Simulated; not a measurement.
# Several settings converged on a (110) slab of TiAl (cut from a parent of space group no. 123; 10 atoms in the cell)

```yaml
crystal:
  lattice:
    - [4.09035, 0.00000, 0.00000]
    - [0.00000, 4.02224, 0.00000]
    - [0.00000, 0.00000, 22.04452]
  atoms:
    - { symbol: Ti, position: [0.00000, 0.75000, 0.31754] }
    - { symbol: Al, position: [0.50000, 0.25000, 0.31754] }
    - { symbol: Ti, position: [0.00000, 0.25000, 0.40877] }
    - { symbol: Al, position: [0.50000, 0.75000, 0.40877] }
    - { symbol: Ti, position: [0.00000, 0.75000, 0.50000] }
    - { symbol: Al, position: [0.50000, 0.25000, 0.50000] }
    - { symbol: Ti, position: [0.00000, 0.25000, 0.59123] }
    - { symbol: Al, position: [0.50000, 0.75000, 0.59123] }
    - { symbol: Ti, position: [0.00000, 0.75000, 0.68246] }
    - { symbol: Al, position: [0.50000, 0.25000, 0.68246] }
```

Base method: PBE (plane waves, PAW).

Base settings: basis.ecutwfc = 420 eV; kpoints.mp_grid.grid = 5 6 1; hamiltonian.xc = pbe; hamiltonian.pseudopotentials = {kind: paw} (the program's default PAW files); scf.occupations.method = gaussian; scf.occupations.width = 0.1 eV.

The count of work is k-points × plane waves × bands × iterations; it is no time. Core times come from one kind of shared machine, to one figure; runs under 30 s give none.

**The vacuum**

The mesh stays at the base's, so the ladder's end is converged at best in this setting alone.

Only quantities that move along the ladder and can be compared are tabulated.

```tsv
vacuum between outermost atoms (Å)	free energy less the last step's (meV/atom)	largest difference of a force vector from the last step's (eV/Å)	count of work / last
3.0	-117.74	0.919	0.33
4.0	-25.30	0.120	0.41
5.0	-2.55	0.063	0.39
6.0	1.27	0.026	0.37
7.0	0.87	0.012	0.40
8.0	0.41	0.005	0.42
10.0	0.07	0.001	0.48
12.0	0.01	0.000	0.53
14.0	0.00	0.000	0.58
17.0	0.00	0.000	0.66
20.0	0.00	0.000	0.74
25.0	0.00	0.000	0.87
30.0	0.00	0.000	1.0
```

Smallest vacuum between outermost atoms (Å) that holds the free energy within 2 meV/atom of the last step, with all finer ones: 6.0, at 0.37 of the last step's count of work; the step before is off by 2.6 meV/atom.

Smallest vacuum between outermost atoms (Å) that holds the forces within 0.01 eV/Å of the last step, with all finer ones: 8.0, at 0.42 of the last step's count of work; the step before is off by 0.012 eV/Å.

**The k-point mesh**

Only quantities that move along the ladder and can be compared are tabulated.

```tsv
kpoints.mp_grid.grid	free energy less the last step's (meV/atom)	largest difference of a force vector from the last step's (eV/Å)	count of work / last	core time / last (rough)
2 2 1	95.95	0.195	0.043	–
3 3 1	11.94	0.103	0.038	–
4 4 1	8.34	0.057	0.085	–
4 5 1	4.73	0.045	0.085	–
5 5 1	2.43	0.061	0.085	–
5 6 1	1.15	0.038	0.099	–
6 6 1	0.26	0.031	0.13	–
7 7 1	-0.23	0.015	0.13	–
8 8 1	0.00	0.004	0.21	–
9 10 1	-0.20	0.009	0.21	–
11 11 1	0.06	0.006	0.30	0.2
13 13 1	-0.04	0.002	0.40	0.3
15 15 1	-0.04	0.001	0.53	0.5
18 18 1	-0.03	0.001	0.83	0.6
21 21 1	0.00	0.000	1.0	1
```

Coarsest kpoints.mp_grid.grid that holds the free energy within 2 meV/atom of the last step, with all finer ones: 5 6 1, at 0.099 of the last step's count of work; the step before is off by 2.4 meV/atom.

Coarsest kpoints.mp_grid.grid that holds the forces within 0.02 eV/Å of the last step, with all finer ones: 7 7 1, at 0.13 of the last step's count of work; the step before is off by 0.031 eV/Å.

**The plane-wave cutoff**

The mesh stays at the base's, so the ladder's end is converged at best in this setting alone.

Only quantities that move along the ladder and can be compared are tabulated.

| basis.ecutwfc | free energy less the last step's (meV/atom) | largest difference of a force vector from the last step's (eV/Å) | count of work / last |
|---|---|---|---|
| 210 eV | 2123.28 | 0.491 | 0.16 |
| 250 eV | 535.92 | 0.118 | 0.19 |
| 295 eV | 96.37 | 0.022 | 0.21 |
| 355 eV | 7.22 | 0.002 | 0.27 |
| 420 eV | 1.04 | 0.001 | 0.35 |
| 505 eV | 0.36 | 0.000 | 0.47 |
| 630 eV | 0.15 | 0.000 | 0.65 |
| 840 eV | 0.00 | 0.000 | 1.0 |

Coarsest basis.ecutwfc that holds the free energy within 2 meV/atom of the last step, with all finer ones: 420 eV, at 0.35 of the last step's count of work; the step before is off by 7.2 meV/atom.

Coarsest basis.ecutwfc that holds the forces within 0.02 eV/Å of the last step, with all finer ones: 355 eV, at 0.27 of the last step's count of work; the step before is off by 0.022 eV/Å.

On the base run: the starting cell has typed, rounded lattice constants, without a prior relaxation at this level. The slab is cut from that crystal, and its faces are unrelaxed. Its lattice was rescaled by up to half a per cent. Spin polarisation is off.

Keys are those of the program.
